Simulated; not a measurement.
## A constructed model of the (111)A surface of zinc-blende ZnSe, Zn-terminated, 2x2 Mg adatom at T4 (bottom of the slab: 2 H on 4 bottom sites)

All values below come from PBE (plane waves to 420 eV, PAW).

Set-up: 35 atoms, 14.2 Å thick at the start with caps and adatoms; mesh 3x3x1; 0.025 eV smearing; dipole correction on; 8 atoms held, the rest relaxed; held to the start's symmetry, so lower structures may exist; no spin, no spin-orbit, no U. In PBE it is, or lies within 0.01 eV a 1x1 cell of, the lowest of the 2 structures of its composition computed so far; subsurface sites and larger cells were not tried.

```json
{
 "gap_of_the_slab_on_its_k_mesh": "0.65 eV",
 "highest_filled_level_below_the_top_vacuum_level": "3.81 eV",
 "energy_released_by_relaxation": "2.33 eV",
 "cost": "around 29 core-minutes (rough)"
}
```
